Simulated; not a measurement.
```yaml
crystal:
  lattice:
    - [4.10424, -0.01437, -0.01232]
    - [-0.01437, 4.08822, 0.01745]
    - [-0.01232, 0.01745, 4.01637]
  atoms:
    - { symbol: Al, position: [0.00000, 0.50000, 0.50000] }
    - { symbol: Al, position: [0.50000, 0.50000, 0.00000] }
    - { symbol: Al, position: [0.50000, 0.00000, 0.50000] }
    - { symbol: Sc, position: [0.00000, 0.00000, 0.00000] }
```

No spin polarisation.

The values are results of PBE/PAW, scalar-relativistic without spin-orbit coupling, not measurements. Settings: 11×11×11 k-points, 0.05 eV Fermi–Dirac smearing.

Q: Predict the band gap.

A: Zero.

Q: Estimate the pressure.

A: 2.5 GPa.

Each relaxation kept the symmetry of its starting cell; stability was not tested. Run without spin polarisation: ScAl3.
